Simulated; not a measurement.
Consider TlBr in the CsCl type structure (space group Pm-3m, No. 221; a = 3.915 Å). Axes: x, y, z lie along the cube axes.

Structures relaxed with PBEsol (PAW; 420 eV plane waves; no SOC).

Base:

Simulated powder pattern, Cu Kα1, λ = 1.54056 Å (kinematic, ideal powder, no thermal factors, no anomalous dispersion; the 14 strongest lines at most, above 2 %, up to 2θ = 90°):

```csv
2θ (°),I/Imax (%),hkl
22.70,20,(100)
32.32,100,(110)
39.85,7.0,(111)
46.35,19,(200)
52.21,10.0,(210)
57.63,39,(211)
67.64,12,(220)
72.36,4.9,(221)
76.96,17,(310)
81.48,2.9,(311)
85.94,4.4,(222)
```

After one change:

Simulated powder pattern, Cu Kα1, λ = 1.54056 Å (kinematic, ideal powder, no thermal factors, no anomalous dispersion; the 14 strongest lines at most, above 2 %, up to 2θ = 90°):

| 2θ (°) | I/Imax (%) |
|---|---|
| 22.56 | 40 |
| 31.77 | 100 |
| 32.47 | 94 |
| 39.32 | 10 |
| 46.06 | 36 |
| 51.41 | 10.0 |
| 52.35 | 9.5 |
| 56.60 | 20 |
| 57.04 | 38 |
| 58.35 | 18 |
| 66.38 | 12 |
| 67.98 | 11 |
| 75.86 | 17 |
| 77.00 | 16 |

Problem. Which of these changes matches the shifts?
A. biaxial strain −1.25 %, plane normal [111], relaxed out of plane
B. biaxial strain −0.83 %, plane normal [111], relaxed out of plane
C. biaxial strain +2.08 %, plane normal [111], relaxed out of plane
D. biaxial strain +1.67 %, plane normal [111], relaxed out of plane

Solution. D, biaxial strain +1.67 %, plane normal [111], relaxed out of plane. Its volume per atom is 30.55 Å³ against 29.99 Å³, and its space group is R-3m (No. 166).

Stability against distortions was not tested.
